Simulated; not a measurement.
Start of a relaxation of (GaSb)5/(InSb)3 zinc blende (001) superlattice on GaSb:

```xyz
16
Lattice="4.3996 0.0000 0.0000 0.0000 4.3996 0.0000 0.0000 0.0000 25.8467" Properties=species:S:1:pos:R:3 pbc="T T T"
Ga     0.0000     0.0000     0.0000
Sb     2.1998     0.0000     1.5503
Ga     2.1998     2.1998     3.1006
Sb     0.0000     2.1998     4.6508
Ga     0.0000     0.0000     6.2011
Sb     2.1998     0.0000     7.7514
Ga     2.1998     2.1998     9.3016
Sb     0.0000     2.1998    10.8519
Ga     0.0000     0.0000    12.4022
Sb     2.1998     0.0000    13.9525
In     2.1998     2.1998    15.6765
Sb     0.0000     2.1998    17.4004
In     0.0000     0.0000    19.1244
Sb     2.1998     0.0000    20.8484
In     2.1998     2.1998    22.5724
Sb     0.0000     2.1998    24.2964
```

Method: PBE (plane waves to 420 eV, PAW). Scalar-relativistic, without spin–orbit coupling. Its k-point mesh 7×7×2, Fermi–Dirac width 0.01 eV.

Held fixed: cell quantities a, b, angles; free forces relaxed under 0.02 eV/Å.

### Question
What does it relax into, and how much energy is released?

### Answer
The energy falls by 0.027 eV, and the end has space group P-4m2, which the start had and the run cannot lower.

```xyz
16
Lattice="4.3996 0.0000 0.0000 0.0000 4.3996 0.0000 0.0000 0.0000 26.0921" Properties=species:S:1:pos:R:3 pbc="T T T"
Ga     0.0000     0.0000     0.0546
Sb     2.1998     0.0000     1.6097
Ga     2.1998     2.1998     3.1605
Sb     0.0000     2.1998     4.7107
Ga     0.0000     0.0000     6.2600
Sb     2.1998     0.0000     7.8092
Ga     2.1998     2.1998     9.3594
Sb     0.0000     2.1998    10.9102
Ga     0.0000     0.0000    12.4653
Sb     2.1998     0.0000    14.0078
In     2.1998     2.1998    15.7819
Sb     0.0000     2.1998    17.5430
In     0.0000     0.0000    19.3060
Sb     2.1998     0.0000    21.0690
In     2.1998     2.1998    22.8301
Sb     0.0000     2.1998    24.6041
```
